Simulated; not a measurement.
Base system: NaI in the rock salt structure (space group Fm-3m, No. 225; a = 6.528 Å). Axes: x, y, z lie along the cube axes.

Method: PBE, PAW, 420 eV (no spin-orbit coupling).

Strains are applied to the cell and any free atomic positions relax; under biaxial strain the out-of-plane vector relaxes too.

One change was made to it. Results:

```csv
quantity,base,after
energy relative to the base (free energy F),0 meV/atom,+3.3 meV/atom
"valley order (the lowest conduction-band minima on the path, energy above the VBM, named in the base's zone)",Γ 3.58 eV; X along ⟨100⟩ 4.48 eV,Γ 3.38 eV; X along [001] 4.33 eV; L along [111] 4.86 eV
```

Q: What was done to the base?
(A) biaxial strain +1.67 %, plane normal [111], relaxed out of plane
(B) biaxial strain +2.50 %, plane normal [111], relaxed out of plane
(C) biaxial strain −1.67 %, plane normal [111], relaxed out of plane
(D) biaxial strain +1.25 %, plane normal [111], relaxed out of plane

A: B, biaxial strain +2.50 %, plane normal [111], relaxed out of plane. For comparison, the valley order in the other runs: biaxial strain +1.25 %, plane normal [111], relaxed out of plane gives Γ 3.48 eV; X along [001] 4.40 eV; L along [111] 4.97 eV; biaxial strain −1.67 %, plane normal [111], relaxed out of plane gives Γ 3.57 eV; X along [010] 4.44 eV; L along [1-1-1] 5.02 eV; biaxial strain +1.67 %, plane normal [111], relaxed out of plane gives Γ 3.44 eV; X along [001] 4.38 eV; L along [111] 4.93 eV.

Spin-orbit coupling, missing from the scalar runs, can matter with I. The levels and masses belong to the bands next to the band gap. Stability against distortions was not tested.
